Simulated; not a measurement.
# Element substitutions in LiOsO3

The reference is LiOsO$_{3}$ (space group R3c, No. 161; a = 5.030 Å, c = 13.219 Å (hexagonal axes); a cell from a computed database, its experimental status unchecked).

Each row replaces one element on all its sites; cell and atoms are relaxed.

Computed with PBEsol, no spin-orbit coupling.

| variant | space group | shortest interatomic distance |
|---|---|---|
| base | R3c (No. 161) | 1.926 Å |
| Li → B | R-3c (No. 167) | ___ |
| Os → Pb | R3c (No. 161) | ___ |
| Li → Ba | ___ | ___ |

**Question.** What belongs in the blanks?

**Answer.** 
- Li → B, shortest interatomic distance: 1.384 Å
- Os → Pb, shortest interatomic distance: 1.946 Å
- Li → Ba, space group: Pm-3m (No. 221)
- Li → Ba, shortest interatomic distance: 1.993 Å

Other magnetic orders, which the real material may have, were not ruled out. No symmetry-breaking start was tried, so stability is untested. As relaxed here, OsBO3 and LiPbO3 are hypothetical phases, not in the database extracts checked. For BaOsO3 in this form, whether it has been made was not checked. Seeded moments were not kept for the base. No Hubbard U is applied, and correlation can decide whether such a compound is a metal. Spin-polarised in the final run: LiPbO3; the other runs are not.
